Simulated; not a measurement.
Structure of liquid or glassy (it is in mid-quench) Si24O48Mo (periodic cell): The frame is taken from the quench, at a set temperature of 2537 K (mean kinetic temperature of the ramp that ends there 2779 K), run with the CHGNet potential and a short-range wall. O atoms were pushed apart under 1.9 Å during the dynamics, to hinder bonds among them. The volume is set by the preparation, not predicted. It is a model cell: composition and starting density were chosen by hand, and all elements were melted together. Formal charges leave 6 electrons over. Levels lie close to the Fermi energy in this frame, and no moments were tried. The stretch lasted under a few ps.

```xyz
73
Lattice="10.3371 0.0000 0.0000 0.0000 10.3371 0.0000 0.0000 0.0000 10.3371" Properties=species:S:1:pos:R:3 pbc="T T T"
Si     8.0801     4.1493     2.2395
Si     4.7567     1.0231     0.4217
Si     8.2847     4.4966     7.3630
Si     3.0313     1.8392     8.7109
Si     0.0965     1.9610     3.0156
Si     7.7242     3.0345     9.7050
Si     5.1197     7.6532     3.9137
Si    10.1238     9.8691     1.2299
Si     2.1858     2.1921     5.8095
Si     2.4658     4.6716     9.7751
Si     9.1983     2.1613     5.8235
Si     0.8991     5.4344     2.1399
Si     7.2213    10.1932    10.0424
Si     6.4848     6.6707     1.4854
Si     5.3247     2.5328     3.0043
Si     5.3289     5.4551     9.7969
Si     0.2800     7.8505     3.6924
Si     9.2224     7.4002     6.5407
Si     2.5431     3.6019     3.6358
Si     5.3031     0.0309     5.1757
Si     1.9114     6.9988     7.9101
Si     2.7240     8.3854     5.2189
Si     7.6289    10.2208     7.2009
Si     2.4040     9.4338     9.9587
O      8.7041     0.1074     0.5640
O      1.1091     7.0540     2.4891
O      0.4764     7.4503     7.4531
O      1.2271     5.0461     0.5097
O      9.2755     3.5792     6.2586
O      7.3481     5.7309     2.3241
O      8.2987     8.6844     6.5498
O      3.0514     7.5181     6.5246
O      6.5133     6.7290     0.0062
O     10.0029     8.7219     2.4760
O      9.9229     4.5451     2.7194
O      5.8749    10.1754     0.5778
O      7.2344     9.4313     8.6521
O      4.0014     5.1757     0.1389
O      8.7058     1.0444     7.0207
O      6.7234     4.0824     6.8433
O      5.0590     6.2041     8.3053
O      5.1509     7.1751     2.1833
O      8.3150     3.4395     0.7391
O      1.0055     9.3163     0.3957
O      3.7636     9.9960     5.6112
O      6.4858     4.0992     9.6036
O      1.1590     8.8836     4.7061
O      3.6723     9.8257     0.6080
O      7.3621     1.6041     9.4169
O      3.3197     7.6442     4.0578
O      2.1479     0.6781     9.2468
O      5.8473     6.4957     4.8544
O      4.4881     1.6664     1.7681
O      0.5840     1.9824     6.0808
O      1.4805     2.3269     3.5186
O      0.2967     1.1064     1.6617
O      2.3307     5.4783     8.2316
O      5.8247     9.1199     4.0899
O      2.5892     7.8226     9.3193
O      8.8251     3.4379     8.6467
O      5.4181     1.4037     4.2305
O      4.1316     3.6895     3.1150
O      9.4092     7.3090     4.7237
O      2.9797     1.9873     7.1281
O      2.6992     3.7971     5.3928
O      9.2369     2.1679     4.1720
O      4.5063     1.8005     9.4213
O      2.0078     4.8902     3.1149
O      6.3858     0.3359     6.3254
O      8.4939     6.1106     7.4146
O      6.6924     3.2013     2.4869
O      2.4764     3.1015     9.7147
Mo     5.1753     5.1537     6.4292
```

The numbers are results of PBE, scalar-relativistic without spin-orbit coupling (plane waves to 420 eV, PAW), not measurements. Sampling: the zone centre alone; Fermi-Dirac width 0.1 eV; no spin polarisation. One k-point is coarse where levels lie close to the Fermi energy, as here: forces can move by some tenths of an eV/Å on a denser mesh.

Problem. What static pressure (without the ions' kinetic part) does the frame have on this sampling and cutoff?

Solution. -0.68 GPa

Problem. Give the DFT forces beside those of the CHGNet potential, and the mean absolute difference of the components.

Solution. 
```csv
atom,Fx,Fy,Fz,Fx CHGNet,Fy CHGNet,Fz CHGNet
Si1,0.97,-0.03,-1.18,0.53,0.93,-1.79
Si2,-2.16,-6.45,-0.15,-2.04,-6.57,-0.21
Si3,0.32,-3.55,-0.36,0.62,-3.72,-0.19
Si4,-0.37,2.12,1.37,-0.16,1.99,1.63
Si5,-4.61,0.37,-1.59,-4.34,-0.29,-1.02
Si6,-1.05,3.82,-0.09,-1.14,3.69,-0.65
Si7,-1.06,-2.33,-1.03,-1.15,-2.36,-1.18
Si8,-0.97,0.37,1.96,-1.21,-0.43,2.08
Si9,-2.16,0.88,-1.85,-2.89,1.48,-0.86
Si10,-0.06,2.80,0.68,0.21,2.80,0.35
Si11,4.38,-5.27,0.57,3.96,-4.93,0.77
Si12,-1.14,0.71,-1.94,-0.78,1.39,-1.83
Si13,2.89,4.67,1.14,2.80,4.91,1.26
Si14,-1.04,2.48,4.79,-1.52,1.76,3.72
Si15,-2.11,-1.48,-0.29,-2.08,-1.69,-0.43
Si16,6.35,0.53,-6.12,6.80,0.62,-5.93
Si17,-0.56,1.32,0.10,-0.30,1.42,-0.23
Si18,1.49,-0.96,-0.82,1.60,-0.71,-0.65
Si19,4.36,-2.83,4.68,4.17,-2.28,3.97
Si20,-1.09,-0.54,-2.97,-0.99,-0.58,-2.90
Si21,4.50,2.55,0.31,4.43,2.87,0.15
Si22,-1.56,5.37,3.34,-1.75,5.08,3.58
Si23,1.19,-4.07,-0.03,1.19,-4.42,0.10
Si24,1.66,0.56,0.58,1.79,0.41,0.80
O25,-1.03,-2.73,-0.55,-1.16,-2.75,-0.66
O26,-0.33,-2.72,0.75,-0.42,-3.55,0.90
O27,-3.49,0.26,-1.69,-3.49,0.04,-1.64
O28,0.69,0.72,0.65,0.57,0.71,0.80
O29,-2.61,8.07,2.15,-2.92,8.06,2.15
O30,3.15,-3.41,1.43,3.19,-3.58,1.21
O31,-0.48,2.34,0.89,-0.66,2.64,0.97
O32,-2.56,-1.20,2.97,-2.50,-1.04,2.87
O33,-1.28,-1.23,-5.57,-1.14,-1.26,-4.23
O34,-2.53,4.04,-1.32,-2.85,4.60,-1.39
O35,-1.89,0.17,-1.26,-2.26,-0.42,-1.20
O36,3.05,0.22,-0.55,3.12,0.35,-0.67
O37,0.26,0.58,-1.25,0.32,0.74,-1.28
O38,-4.72,-1.40,1.49,-5.16,-1.42,1.68
O39,0.41,0.86,-1.38,0.52,1.03,-1.83
O40,0.82,0.54,0.04,1.85,0.31,0.31
O41,0.43,-2.57,-0.93,0.70,-2.17,-0.44
O42,-0.22,1.20,2.73,0.20,1.01,2.64
O43,2.28,1.41,4.67,2.50,1.53,5.09
O44,-0.88,-0.77,-0.61,-0.74,-0.57,-0.83
O45,-0.70,-1.81,-0.58,-0.68,-1.72,-0.71
O46,-3.31,2.48,0.26,-3.29,2.49,0.22
O47,1.78,-1.34,0.42,1.77,-1.31,0.44
O48,-1.39,1.19,-1.69,-1.57,1.12,-1.85
O49,-2.28,-6.96,0.21,-2.35,-7.03,0.30
O50,5.30,-1.81,-4.27,5.46,-1.76,-4.39
O51,-1.12,-4.04,-0.17,-1.16,-4.14,-0.29
O52,-1.81,0.01,0.37,-1.55,0.37,0.13
O53,1.05,2.68,3.54,1.06,2.90,3.85
O54,0.49,-1.08,-0.16,1.58,-1.27,-0.49
O55,4.35,1.40,0.58,4.46,1.44,0.73
O56,-0.48,-1.11,1.18,-0.42,-0.21,1.53
O57,-0.72,-1.82,1.98,-0.63,-2.06,2.20
O58,-0.79,0.60,1.05,-0.78,0.81,1.22
O59,-1.49,1.74,-1.80,-1.55,1.87,-1.77
O60,0.39,3.29,-3.06,0.24,3.41,-2.83
O61,0.04,0.97,-0.37,-0.02,1.11,-0.54
O62,0.04,-1.10,0.92,-0.26,-1.16,1.04
O63,1.15,-0.88,1.95,1.20,-1.17,1.70
O64,2.24,-0.10,3.17,1.87,-0.04,2.39
O65,-0.52,-1.19,-1.98,-0.73,-2.16,-2.11
O66,-0.56,-1.78,-1.42,-0.11,-1.69,-1.97
O67,0.88,0.01,-1.83,1.03,0.12,-1.99
O68,-0.53,2.99,-1.18,-0.54,2.64,-0.94
O69,-0.91,-0.34,0.26,-0.86,-0.33,0.35
O70,1.17,0.79,-1.44,1.03,0.66,-1.48
O71,-0.12,-0.15,1.23,-0.06,-0.12,1.56
O72,-0.18,-0.89,-1.86,-0.19,-0.83,-1.89
Mo73,0.83,2.82,0.93,-0.36,2.46,0.57
```
(forces in eV/Å)
Mean absolute difference 0.236 eV/Å against an r.m.s. DFT component of 2.26 eV/Å.
